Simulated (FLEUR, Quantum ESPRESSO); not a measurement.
A Quantum ESPRESSO input for a self-consistent single point of the (001) slab of Bi (cut from a parent of space group no. 166; 6 atoms in the cell) (DFT, PBE, plane waves, GBRV 1.5 ultrasoft (PBE) pseudopotentials):

```fortran
&CONTROL
  calculation = 'scf'
  outdir = './work'
  pseudo_dir = './'
  verbosity = 'high'
  tprnfor = .true.
  tstress = .true.
/
&SYSTEM
  ibrav = 0
  nat = 6
  ntyp = 1
  ecutwfc = 40
  ecutrho = 200
  occupations = 'smearing'
  smearing = 'fd'
  degauss = 0.0073499
/
&ELECTRONS
  conv_thr = 1.0d-9
  mixing_beta = 0.3
  mixing_mode = 'local-TF'
/
ATOMIC_SPECIES
Bi   208.9804  bi_pbe_v1.uspp.F.UPF
ATOMIC_POSITIONS {crystal}
Bi    0.652060000    0.314642000    0.314714000
Bi   -0.000114000    0.005917000    0.375521000
Bi    0.329961000    0.673009000    0.466419000
Bi    0.676257000    0.340811000    0.534103000
Bi   -0.006023000   -0.003981000    0.623555000
Bi    0.347859000    0.669603000    0.685688000
K_POINTS {automatic}
5 5 1  0 0 0
CELL_PARAMETERS {angstrom}
   4.481750000     0.000000000     0.000000000
  -2.240875000     3.881310000     0.000000000
   0.000000000     0.000000000    25.503800000
```

**Question.** Translate this input to FLEUR.

**Answer.** One input that does it (others would too):

Input of the input generator:

```
scf Bi
&input film=t /
8.4692807645 -0.0000001637 0.0000000000
-4.2346402405 7.3346123757 0.0000000000
0.0000000000 0.0000000000 26.8791650628 23.8791650628
1.0
1.0 1.0 1.0

6
83 0.6520600000 0.3146420000 -8.9395825314
83 -0.0001140000 0.0059170000 -6.0089771791
83 0.3299610000 0.6730090000 -1.6281301497
83 0.6762570000 0.3408110000 1.6339135733
83 -0.0060230000 -0.0039810000 5.9450703477
83 0.3478590000 0.6696030000 8.9395825314

&comp jspins=1 /
&kpt div1=5 div2=5 div3=1 /
&end /
```

```xml
<?xml version="1.0" encoding="UTF-8" standalone="no"?>
<fleurInput fleurInputVersion="0.39">
   <comment>
      scf Bi                                                                                              
   </comment>
   <calculationSetup>
      <cutoffs Kmax="3.9" Gmax="15.6" GmaxXC="15.6" numbands="0"/>
      <scfLoop itmax="100" minDistance="0.00001" maxIterBroyd="40" imix="Anderson" alpha="0.05" precondParam="0.8" spinf="2.0"/>
      <coreElectrons ctail="T" frcor="F" kcrel="0" coretail_lmax="0"/>
      <xcFunctional name="pbe" relativisticCorrections="F"/>
      <magnetism jspins="1"/>
      <soc l_soc="F" theta="0.0" phi="0.0" spav="F"/>
      <expertModes spex="0" secvar="F"/>
      <geometryOptimization l_f="T" forcealpha="1.0" forcemix="BFGS" epsdisp="0.00001" epsforce="0.00001"/>
      <ldaU l_linMix="F" mixParam="0.05" spinf="1.0"/>
   </calculationSetup>
   <cell>
      <bzIntegration valenceElectrons="90.0" mode="hist" fermiSmearingEnergy="0.00367493">
         <kPointListSelection listName="default-1"/>
         <!-- k-points included here -->
         <xi:include xmlns:xi="http://www.w3.org/2001/XInclude" href="kpts.xml"> </xi:include>
      </bzIntegration>
      <!-- symmetry operations included here -->
      <xi:include xmlns:xi="http://www.w3.org/2001/XInclude" href="sym.xml"> </xi:include>
      <filmLattice scale="1.0" dVac="24.4000" dTilda="26.9000">
         <bravaisMatrixFilm>
            <row-1>    8.4692807645000006    -0.0000001637000000</row-1>
            <row-2>   -4.2346402405000001     7.3346123756999999</row-2>
         </bravaisMatrixFilm>
         <vacuumEnergyParameters vacuum="1" spinUp="-.25" spinDown="-.25"/>
         <vacuumEnergyParameters vacuum="2" spinUp="-.25" spinDown="-.25"/>
      </filmLattice>
   </cell>
   <atomSpecies>
      <species name="Bismuth (Bi)" element="Bi" atomicNumber="83">
         <mtSphere radius="2.62" gridPoints="903" logIncrement="0.015"/>
         <atomicCutoffs lmax="10" lnonsphr="8"/>
         <electronConfig flipSpins="F">
            <coreConfig>(1s1/2) (2s1/2) (2p1/2) (2p3/2) (3s1/2) (3p1/2) (3p3/2) (4s1/2) (3d3/2) (3d5/2) (4p1/2) (4p3/2) (5s1/2) (4d3/2) (4d5/2) (5p1/2) (5p3/2) (4f5/2) (4f7/2)</coreConfig>
            <valenceConfig>(6s1/2) (5d3/2) (5d5/2) (6p1/2) (6p3/2)</valenceConfig>
            <stateOccupation state="(6p1/2)" spinUp="0.5" spinDown="0.5"/>
            <stateOccupation state="(6p3/2)" spinUp="1.0" spinDown="1.0"/>
         </electronConfig>
         <energyParameters s="6" p="6" d="6" f="5"/>
         <lo type="SCLO" l="2" n="5" eDeriv="0"/>
      </species>
   </atomSpecies>
   <atomGroups>
      <atomGroup species="Bismuth (Bi)">
         <filmPos label="                   1">-.3479400000 .3146420000 -8.9395825314</filmPos>
         <force calculate="T" relaxXYZ="TTT"/>
      </atomGroup>
      <atomGroup species="Bismuth (Bi)">
         <filmPos label="                   2">-.0001140000 .0059170000 -6.0089771791</filmPos>
         <force calculate="T" relaxXYZ="TTT"/>
      </atomGroup>
      <atomGroup species="Bismuth (Bi)">
         <filmPos label="                   3">.3299610000 -.3269910000 -1.6281301497</filmPos>
         <force calculate="T" relaxXYZ="TTT"/>
      </atomGroup>
      <atomGroup species="Bismuth (Bi)">
         <filmPos label="                   4">-.3237430000 .3408110000 1.6339135733</filmPos>
         <force calculate="T" relaxXYZ="TTT"/>
      </atomGroup>
      <atomGroup species="Bismuth (Bi)">
         <filmPos label="                   5">-.0060230000 -.0039810000 5.9450703477</filmPos>
         <force calculate="T" relaxXYZ="TTT"/>
      </atomGroup>
      <atomGroup species="Bismuth (Bi)">
         <filmPos label="                   6">.3478590000 -.3303970000 8.9395825314</filmPos>
         <force calculate="T" relaxXYZ="TTT"/>
      </atomGroup>
   </atomGroups>
   <output dos="F" band="F" slice="F">
      <checks vchk="F" cdinf="F"/>
      <bandDOS minEnergy="-.5*Htr" maxEnergy="0.5*Htr" sigma="0.015" storeEVData="T"/>
      <vacuumDOS vacdos="F" integ="F" star="F" nstars="0" locx1="0.0" locy1="0.0" locx2="0.0" locy2="0.0" nstm="0" tworkf="0.0"/>
      <unfoldingBand unfoldBand="F" supercellX="1" supercellY="1" supercellZ="1"/>
      <plotting iplot="0" polar="F">
         <plot TwoD="T" vec1="  1.0  0.0  0.0" vec2="  0.0  1.0  0.0" vec3="  0.0  0.0  1.0" zero="  0.0  0.0 -0.5" file="plot"/>
      </plotting>
      <chargeDensitySlicing numkpt="0" minEigenval="0.0" maxEigenval="0.0" nnne="0" pallst="F"/>
      <specialOutput eonly="F"/>
      <magneticCircularDichroism mcd="F" energyLo="-10.0" energyUp="0.0"/>
   </output>
  <!-- We include the file relax.xml here to enable relaxations (see documentation) -->
  <xi:include xmlns:xi="http://www.w3.org/2001/XInclude" href="relax.xml"> <xi:fallback/> </xi:include>
</fleurInput>
```

Basis, cutoffs, solver keys and any potentials are the target program's own. This input uses DFT, PBE, all-electron FLAPW (FLEUR, film geometry), scalar-relativistic valence.

The starting cell has typed, rounded lattice constants, without a prior relaxation at this level. The slab is cut from that crystal, and its faces are unrelaxed. Its lattice was rescaled in the plane by a random factor within 2.5 % of one. For this run, on top of that: atoms moved at random.
